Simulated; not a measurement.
Consider TiN in the rock salt structure (space group Fm-3m, No. 225; a = 4.247 Å; relaxed with 0.1 eV smearing). Axes: x, y, z lie along the cube axes.

All numbers come from PBE/PAW, no SOC, earlier PAW set.

Perturbation: an isotropic linear strain of −1.15 %, atoms relaxed at fixed cell.

**Question.** Predict the stress tensor and what it implies for the stiffness.

**Answer.** Stress of the strained cell less that of the base (GPa, compression positive):
```
   10.3     0.0     0.0
    0.0    10.3     0.0
    0.0     0.0    10.3
```

Then B = −ΔP/(ΔV/V₀) with ΔV/V₀ = -0.0341 gives secant stiffness values (nonlinear terms included at this strain): B ≈ 302 GPa.

As a check, the harmonic strain energy −½ V₀ Δσ:ε is 11 meV/atom; the computed energy rise is 10 meV/atom.

No phonon test of stability was made. The final runs are not spin-polarised.
